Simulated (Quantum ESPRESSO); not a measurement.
**Input and output of a self-consistent single point for SiO2 (P3_221, 9 atoms in the cell) (Quantum ESPRESSO)**

Method: PBEsol, GBRV 1.5 ultrasoft (PBESOL) pseudopotentials (plane waves; Quantum ESPRESSO).

This input was run:

```fortran
&CONTROL
  calculation = 'scf'
  prefix = 'SiO2'
  outdir = './tmp/'
  pseudo_dir = './'
  tprnfor = .true.
  tstress = .true.
/
&SYSTEM
  ibrav = 4
  celldm(1) = 9.2036166973
  celldm(3) = 1.104762366574
  nat = 9
  ntyp = 2
  ecutwfc = 40
  ecutrho = 200
  occupations = 'fixed'
  nbnd = 30
/
&ELECTRONS
  conv_thr = 1.0d-8
  mixing_beta = 0.4
/
ATOMIC_SPECIES
Si    28.0850  si_pbesol_v1.uspp.F.UPF
O     15.9990  o_pbesol_v1.2.uspp.F.UPF
ATOMIC_POSITIONS {crystal}
Si    0.0000000000    0.4688000000    0.3333333333
Si    0.5312000000    0.5312000000    0.0000000000
Si    0.4688000000    0.0000000000    0.6666666667
O     0.1445400000    0.7314400000    0.5478200000
O     0.2685600000    0.4131000000    0.2144866667
O     0.5869000000    0.8554600000    0.8811533333
O     0.7314400000    0.1445400000    0.4521800000
O     0.4131000000    0.2685600000    0.7855133333
O     0.8554600000    0.5869000000    0.1188466667
K_POINTS {automatic}
6 6 5  0 0 0
```

Output, abridged:

```
     G-vector sticks info
     --------------------
     sticks:   dense  smooth     PW     G-vecs:    dense   smooth      PW
     Sum        1159     931    271                35667    25475    3989

     bravais-lattice index     =            4
     lattice parameter (alat)  =       9.2036  a.u.
     unit-cell volume          =     745.8905 (a.u.)^3
     number of atoms/cell      =            9
     number of atomic types    =            2
     number of electrons       =        48.00
     number of Kohn-Sham states=           30
     kinetic-energy cutoff     =      40.0000  Ry
     charge density cutoff     =     200.0000  Ry
     scf convergence threshold =      1.0E-08
     mixing beta               =       0.4000
     number of iterations used =            8  plain     mixing
     Exchange-correlation= SLA  PW   PSX  PSC
                           (   1   4  10   8   0   0   0)

     crystal axes: (cart. coord. in units of alat)
               a(1) = (   1.000000   0.000000   0.000000 )
               a(2) = (  -0.500000   0.866025   0.000000 )
               a(3) = (   0.000000   0.000000   1.104762 )

     reciprocal axes: (cart. coord. in units 2 pi/alat)
               b(1) = (  1.000000  0.577350 -0.000000 )
               b(2) = (  0.000000  1.154701  0.000000 )
               b(3) = (  0.000000 -0.000000  0.905172 )

     ./si_pbesol_v1.uspp.F.UPF
     Pseudo is Ultrasoft + core correction, Zval =  4.0
     Using radial grid of  899 points,  6 beta functions with:
     Q(r) pseudized with  8 coefficients,  rinner =    0.900   0.900   0.900
                                                       0.900   0.900

     ./o_pbesol_v1.2.uspp.F.UPF
     Pseudo is Ultrasoft + core correction, Zval =  6.0
     Using radial grid of  737 points,  5 beta functions with:
     Q(r) pseudized with  8 coefficients,  rinner =    0.900   0.900   0.900
                                                       0.900   0.900

     atomic species   valence    mass     pseudopotential
     Si                4.00    28.08500     Si( 1.00)
     O                 6.00    15.99900     O ( 1.00)

      6 Sym. Ops. (no inversion) found ( 4 have fractional translation)

   Cartesian axes

     site n.     atom                  positions (alat units)
         1        Si     tau(   1) = (  -0.2344000   0.4059927   0.3682541  )
         2        Si     tau(   2) = (   0.2656000   0.4600327   0.0000000  )
         3        Si     tau(   3) = (   0.4688000   0.0000000   0.7365082  )
         4        O      tau(   4) = (  -0.2211800   0.6334456   0.6052109  )
         5        O      tau(   5) = (   0.0620100   0.3577551   0.2369568  )
         6        O      tau(   6) = (   0.1591700   0.7408501   0.9734650  )
         7        O      tau(   7) = (   0.6591700   0.1251753   0.4995514  )
         8        O      tau(   8) = (   0.2788200   0.2325798   0.8678056  )
         9        O      tau(   9) = (   0.5620100   0.5082703   0.1312973  )

     number of k points=    27
                       cart. coord. in units 2pi/alat
        k(    1) = (   0.0000000   0.0000000   0.0000000), wk =   0.0111111
        k(    2) = (   0.0000000   0.0000000   0.1810344), wk =   0.0222222
        k(    3) = (   0.0000000   0.0000000   0.3620688), wk =   0.0222222
   [... 24 lines left out ...]

     Dense  grid:    35667 G-vectors     FFT dimensions: (  45,  45,  45)

     Smooth grid:    25475 G-vectors     FFT dimensions: (  40,  40,  45)

     Initial potential from superposition of free atoms

     starting charge      47.9980, renormalised to      48.0000

     Self-consistent Calculation

     iteration #  1     ecut=    40.00 Ry     beta= 0.40
     Davidson diagonalization with overlap
     ethr =  1.00E-02,  avg # of iterations =  3.3

     total energy              =    -222.57627042 Ry
     estimated scf accuracy    <       2.26355247 Ry

     iteration #  2     ecut=    40.00 Ry     beta= 0.40
     Davidson diagonalization with overlap
     ethr =  4.72E-03,  avg # of iterations =  2.0

     total energy              =    -223.04029065 Ry
     estimated scf accuracy    <       0.06097114 Ry

     iteration #  3     ecut=    40.00 Ry     beta= 0.40
     Davidson diagonalization with overlap
     ethr =  1.27E-04,  avg # of iterations =  7.6

     total energy              =    -223.03947180 Ry
     estimated scf accuracy    <       0.02565750 Ry

   [... 6 blocks of this kind left out ...]

     iteration # 10     ecut=    40.00 Ry     beta= 0.40
     Davidson diagonalization with overlap
     ethr =  4.35E-10,  avg # of iterations =  2.4

     total energy              =    -223.04286806 Ry
     estimated scf accuracy    <       0.00000003 Ry

     iteration # 11     ecut=    40.00 Ry     beta= 0.40
     Davidson diagonalization with overlap
     ethr =  7.14E-11,  avg # of iterations =  2.0

     End of self-consistent calculation

          k = 0.0000 0.0000 0.0000 (  3201 PWs)   bands (ev):

   -16.8269 -15.2312 -15.2312 -14.5375 -14.5100 -14.5100  -5.6608  -5.6608
    -2.8686  -2.8250  -2.6508  -2.6508  -0.4196  -0.4196  -0.1552   0.1070
     1.1108   1.1108   1.1408   1.5947   1.5947   1.9482   2.3121   2.3121
     8.6892  11.9476  11.9476  12.4205  12.4205  13.7548

          k = 0.0000 0.0000 0.1810 (  3183 PWs)   bands (ev):

   -16.7454 -15.6978 -14.8312 -14.5367 -14.5216 -14.4971  -6.3401  -4.8314
    -3.0242  -2.9044  -2.8645  -2.3304  -0.5021  -0.2217  -0.0962   0.2469
     0.9165   1.0306   1.0913   1.2098   1.5769   2.0493   2.3555   2.5157
     9.0873  11.7792  11.9212  12.0880  12.7371  13.6195

   [... 25 blocks of this kind left out ...]

     highest occupied, lowest unoccupied level (ev):     2.6376    8.6892

!    total energy              =    -223.04286807 Ry
     estimated scf accuracy    <          8.9E-10 Ry

     The total energy is the sum of the following terms:
     one-electron contribution =    -102.53041717 Ry
     hartree contribution      =      77.16637421 Ry
     xc contribution           =     -57.44135258 Ry
     ewald contribution        =    -140.23747253 Ry

     convergence has been achieved in  11 iterations

     Forces acting on atoms (cartesian axes, Ry/au):

     atom    1 type  1   force =    -0.00084583    0.00146502    0.00000000
     atom    2 type  1   force =    -0.00084583   -0.00146502    0.00000000
     atom    3 type  1   force =     0.00169166    0.00000000   -0.00000000
     atom    4 type  2   force =    -0.01838532   -0.00079732    0.01062545
     atom    5 type  2   force =     0.00988316   -0.01552350    0.01062545
     atom    6 type  2   force =     0.00850216    0.01632082    0.01062545
     atom    7 type  2   force =     0.00850216   -0.01632082   -0.01062545
     atom    8 type  2   force =    -0.01838532    0.00079732   -0.01062545
     atom    9 type  2   force =     0.00988316    0.01552350   -0.01062545

     Total force =     0.052134     Total SCF correction =     0.000028

          total   stress  (Ry/bohr**3)                   (kbar)     P=       91.20
   0.00062363   0.00000000  -0.00000000           91.74        0.00       -0.00
   0.00000000   0.00062363  -0.00000000            0.00       91.74       -0.00
  -0.00000000  -0.00000000   0.00061274           -0.00       -0.00       90.14

   JOB DONE.
```

The run converged in 11 iterations.

The starting cell comes from a database of computed structures (which also holds hypothetical and non-ambient phases and stackings), without a prior relaxation at this level. Its lattice was rescaled by a random factor within 2.5 % of one. With a pressure of about 9 GPa the cell is away from its equilibrium volume at this level.

Cost on one core of a shared machine: roughly 30 s.
